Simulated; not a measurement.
Results of PBEsol (PAW) for ZrSiO₄ (I4₁/amd, No. 141).

Run with plane-wave cutoff 520 eV, 8×8×8 k mesh, scalar-relativistic PAW data made under PBE.

Computed at the level's own relaxed cell.

### Question
Give the computed Voigt–Reuss–Hill bulk modulus, polycrystal shear modulus (Hill average), Young modulus and Poisson ratio.

### Answer

* **Voigt–Reuss–Hill bulk modulus**: 220 GPa
* **polycrystal shear modulus (Hill average)**: 101 GPa
* **Young modulus**: 264 GPa
* **Poisson ratio**: 0.300

Elastic constants are with the ions relaxed.

Static lattice: no zero-point or thermal effects.

Computing time: very roughly 50 core-minutes.

The program is a first-principles code.
